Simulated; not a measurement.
ZrCl2 (R3m, No. 160), treated with r²SCAN+rVV10 (PAW).

Numerical settings: plane-wave cutoff 560 eV, 12×12×12 k mesh, Fermi–Dirac smearing 0.01 eV, scalar-relativistic PAW data made under PBE.

Cell (relaxed at this level):

```cif
data_Cl2Zr
_chemical_formula_sum 'Zr1 Cl2'
_space_group_name_H-M_alt 'P 1'
_space_group_IT_number 1
_cell_length_a 6.75152
_cell_length_b 6.75152
_cell_length_c 6.75152
_cell_angle_alpha 29.072
_cell_angle_beta 29.072
_cell_angle_gamma 29.072
loop_
_space_group_symop_operation_xyz
  'x, y, z'
loop_
_atom_site_label
_atom_site_type_symbol
_atom_site_fract_x
_atom_site_fract_y
_atom_site_fract_z
_atom_site_occupancy
Zr1 Zr 0.00007 0.00007 0.00007 1
Cl1 Cl 0.42175 0.42175 0.42175 1
Cl2 Cl 0.24508 0.24508 0.24508 1
```

Task: What does this level give for the band gap, smallest direct gap on the k points sampled and direct gap at Γ?

Result: 
band gap: 1.01 eV
smallest direct gap on the k points sampled: 1.57 eV
direct gap at Γ: 2.11 eV

Spin–orbit coupling is not included.

Static lattice: no zero-point or thermal effects.

Cost on a shared machine: very roughly 100 core-seconds.
